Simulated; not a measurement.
Base system: TiSi$_{2}$ (space group Cmcm, No. 63; a = 3.515 Å, b = 13.348 Å, c = 3.557 Å).

Structures relaxed with PBEsol, no spin-orbit coupling.

Base:

Simulated powder pattern, Cu Kα1, λ = 1.54056 Å (kinematic, ideal powder, no thermal factors, no anomalous dispersion; the 10 strongest lines at most, above 2 %, up to 2θ = 90°):

```json
[
 {"2θ (°)": "28.41", "I/Imax (%)": "9.9", "hkl": "(021)"},
 {"2θ (°)": "32.43", "I/Imax (%)": "8.9", "hkl": "(130)"},
 {"2θ (°)": "40.52", "I/Imax (%)": "19", "hkl": "(060)"},
 {"2θ (°)": "41.39", "I/Imax (%)": "100", "hkl": "(131)"},
 {"2θ (°)": "48.21", "I/Imax (%)": "9.2", "hkl": "(061)"},
 {"2θ (°)": "51.33", "I/Imax (%)": "14", "hkl": "(002)"},
 {"2θ (°)": "51.99", "I/Imax (%)": "14", "hkl": "(200)"},
 {"2θ (°)": "67.35", "I/Imax (%)": "7.6", "hkl": "(062)"},
 {"2θ (°)": "67.91", "I/Imax (%)": "7.4", "hkl": "(260)"},
 {"2θ (°)": "76.07", "I/Imax (%)": "8.4", "hkl": "(202)"}
]
```

The change: every Si is replaced by C; the structure is relaxed again.

**Question.** How do the reflections move or split?

**Answer.** 
Simulated powder pattern, Cu Kα1, λ = 1.54056 Å (kinematic, ideal powder, no thermal factors, no anomalous dispersion; the 10 strongest lines at most, above 2 %, up to 2θ = 90°):

```tsv
2θ (°)	I/Imax (%)	hkl
28.58	37	(040)
32.22	46	(110)
36.43	98	(021)
38.27	57	(130)
47.07	27	(111)
48.45	49	(150)
51.67	100	(131)
55.88	37	(061)
65.51	16	(200)
77.34	18	(221)
```

The indices refer to each structure's own conventional cell; one index is shown for lines that coincide.

Stability against distortions was not tested. As relaxed here, TiC2 is a hypothetical phase, not in the database extracts checked. The final runs are not spin-polarised. TiC2 changed shape or symmetry markedly on relaxing and may have left the parent's structure type.
